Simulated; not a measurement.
Start of a relaxation of GaN-ML on MoSe2 (MoSe2 trigonal-prismatic (1H); with Se of the lower layer towards Ga/N of the upper; GaN-ML a predicted or substrate-bound sheet, here free; layers strained to one cell):

```
CELL_PARAMETERS angstrom
      3.28228     0.00000     0.00000
     -1.64114     2.84254     0.00000
      0.00000     0.00000    24.69000
ATOMIC_POSITIONS crystal
  Se 0.66667 0.33333 0.36452
  Mo 0.33333 0.66667 0.43216
  Se 0.66667 0.33333 0.49980
  Ga 0.00000 0.00000 0.63548
  N  0.33333 0.66667 0.63548
```

Calculation: PBE+D3(BJ) (plane waves to 420 eV, PAW). No spin–orbit coupling; the runs are not spin-polarised. Its k-point mesh 12×12×1, Fermi–Dirac width 0.01 eV. A dipole correction is on.

Held fixed: the whole cell; free forces relaxed under 0.012 eV/Å.

Question: What does it relax into, and how much energy is released?

Answer: The energy falls by 0.008 eV, and the end has space group P3m1, which the start had and the run cannot lower; the largest move of an atom within the cell is 0.117 Å (Ga4).

```
CELL_PARAMETERS angstrom
      3.28228     0.00000     0.00000
     -1.64114     2.84254     0.00000
      0.00000     0.00000    24.69000
ATOMIC_POSITIONS crystal
  Se 0.66667 0.33333 0.36722
  Mo 0.33333 0.66667 0.43501
  Se 0.66667 0.33333 0.50285
  Ga 0.00000 0.00000 0.63074
  N  0.33333 0.66667 0.63162
```
